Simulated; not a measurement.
A calculation on fluorite HgF₂ returned lattice constant a 5.453 Å, bulk modulus 119 GPa.

Which level of theory produced these numbers?
(A) LDA
(B) PBEsol+SOC
(C) B3LYP (VWN-RPA form)
(D) PBEsol

A, LDA

The others give: PBEsol+SOC 5.535 Å, 102 GPa; PBEsol 5.539 Å, 101 GPa; B3LYP (VWN-RPA form) 5.620 Å, 94.2 GPa.

Unless a cell is named, each level is at its own relaxed cell (B3LYP (VWN-RPA form) 14.79, LDA 13.51, PBEsol 14.16, PBEsol+SOC 14.13 Å³/atom).

The program's density-functional and Hartree–Fock values are scalar-relativistic unless marked +SOC, with PAW data made under PBE.
